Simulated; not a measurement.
**A computed series for ZnS: response to strain**

Start from ZnS in the zinc blende structure (space group F-43m, No. 216; a = 5.4435 Å). Axes: x, y, z lie along the cube axes.

Strains are applied to the cell and any free atomic positions relax; under biaxial strain the out-of-plane vector relaxes too.

Computed with PBE, PAW, 420 eV (without spin-orbit coupling), earlier PAW set.

Candidates:
(a) tensor shear ε_xy = +1.80 %
(b) tensor shear ε_xy = +0.99 %
(c) biaxial strain +1.15 %, plane normal [111], relaxed out of plane
(d) uniaxial strain ε_xx = −0.35 %

Notes on the quantities. energy relative to the base: free energy F.

Q: Order them by energy relative to the base, highest first.

A: (a) tensor shear ε_xy = +1.80 % (+3.8 meV/atom), (c) biaxial strain +1.15 %, plane normal [111], relaxed out of plane (+2.4 meV/atom), (b) tensor shear ε_xy = +0.99 % (+1.1 meV/atom), (d) uniaxial strain ε_xx = −0.35 % (+0.1 meV/atom)

Stability against distortions was not tested.
